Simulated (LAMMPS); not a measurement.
Simulation of 360 Ag atoms arriving one at a time, 3 ps apart with 0.2 eV each, on 984 Å² of the (001) face of Pd (fcc) held at 730 K.

Model: classical MD, pair style eam, the elements' _u3.eam files (universal-3 set of Foiles, Baskes and Daw); code LAMMPS.

```
Property                                                          Value
----------------------------------------------  -----------------------
crystalline share of the atoms inside the film                      1.0
mean coordination inside the film                                  11.8
mean height of the film                                           6.2 Å
rms roughness                                                    0.94 Å
share of arrivals that stuck                                 360 of 360
share of arrivals found below the old surface                  6 of 360
substrate atoms found in the film                                     6
film grown                                                  crystalline
cost                                            roughly 13 core-minutes
```

Potential: the _u3.eam files of the LAMMPS distribution; the Cu file's header cites Foiles et al, Phys Rev B, 33, 7983 (1986).

Caution: growth rates of MD are many orders above those of real deposition.
